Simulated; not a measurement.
ZnSiP2, response to strain

Base system: ZnSiP2 in the chalcopyrite structure (space group I-42d, No. 122).

```
CELL_PARAMETERS angstrom
     -2.70926     2.70926     5.26983
      2.70926    -2.70926     5.26983
      2.70926     2.70926    -5.26983
ATOMIC_POSITIONS crystal
  Zn 0.00000 0.00000 0.00000
  Zn 0.75000 0.25000 0.50000
  Si 0.50000 0.50000 0.00000
  Si 0.25000 0.75000 0.50000
  P  0.87500 0.85768 0.48268
  P  0.14232 0.62500 0.01732
  P  0.37500 0.39232 0.51732
  P  0.60768 0.12500 0.98268
```

Cartesian axes are those of the cell as printed.

Strains are applied to the cell and any free atomic positions relax; under biaxial strain the out-of-plane vector relaxes too.

The values are results of plane-wave PAW DFT at the PBE level (unnamed code 420 eV), no spin-orbit coupling, not measurements.

| biaxial strain, plane normal [001], relaxed out of plane (%) | out-of-plane strain (%) |
|---|---|
| 0 | 0.00 |
| 0.75 | -0.70 |
| 1.5 | ? |
| 2.25 | -2.10 |
| 3 | -2.83 |

Fit ε⊥ = −νε + γε² (strains in %) to the rows shown and predict the withheld row.

Least squares on the printed values gives ν = 0.92 (the biaxial Poisson response) and γ = -0.008 (largest residual 0.01 %); this predicts -1.40 %, and the run gives -1.39 %, in agreement.

No phonon test of stability was made.
